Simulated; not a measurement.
## (Hf,Sn)O2: HfSn3O8

A 24-atom cell of (Hf,Sn)O2 started in the monoclinic (baddeleyite) structure, site fractions Hf 0.250, Sn 0.750, short-range order +0.05 among the nearest mixed sites of the first mixed sublattice (0 is random, a negative value favours unlike neighbours), space group P-1 at the end, its cell sheared by up to 10° against the end member's.

Methods: PBE (plane waves to 420 eV, PAW); HSE06 (plane waves to 420 eV, PAW). Geometries and values that name no level are of the first. Scalar-relativistic, without spin–orbit coupling. Its k-point mesh 2×4×4, Fermi–Dirac width 0.01 eV. HSE06 ran on meshes of its own (2×3×3); its edges and gaps are taken over the mesh and over extra points off it, mostly where PBE has its edges.

volume per atom: 12.41 Å³
O–Sn bonds (within 1.22 times the sum of covalent radii): 2.098 Å on average, from 2.052 to 2.149 (36)
Hf–O bonds (within 1.22 times the sum of covalent radii): 2.107 Å on average, from 2.052 to 2.186 (12)
check of the structure type: not passed: over a tenth of the atoms count other neighbours than the ideal type within 1.2 times their shortest bond (scaled by covalent radii), so no mixing enthalpy is given
PBE gap over the mesh and listed points off it: 1.95 eV
HSE06 gap (2×3×3 mesh): 3.59 eV

```
CELL_PARAMETERS angstrom
     10.54847     0.06221    -0.85623
      0.02375     4.84187    -0.00499
      0.48980     0.00457     5.78964
ATOMIC_POSITIONS crystal
  Sn 0.12474 0.50199 0.66668
  Hf 0.62625 0.49850 0.67528
  Sn 0.37526 0.49801 0.33332
  Hf 0.87375 0.50150 0.32472
  Sn 0.37440 0.99595 0.83257
  Sn 0.87629 0.00310 0.83300
  Sn 0.12560 0.00405 0.16743
  Sn 0.62371 0.99690 0.16700
  O  0.03743 0.23925 0.89727
  O  0.53928 0.21836 0.88802
  O  0.46257 0.76075 0.10273
  O  0.96072 0.78164 0.11198
  O  0.46069 0.72650 0.60561
  O  0.95914 0.72763 0.60904
  O  0.03931 0.27350 0.39439
  O  0.54086 0.27237 0.39096
  O  0.21000 0.77314 0.89253
  O  0.71315 0.77050 0.89275
  O  0.29000 0.22686 0.10747
  O  0.78685 0.22950 0.10725
  O  0.28968 0.27170 0.60790
  O  0.78980 0.27226 0.60687
  O  0.21032 0.72830 0.39210
  O  0.71020 0.72774 0.39313
```
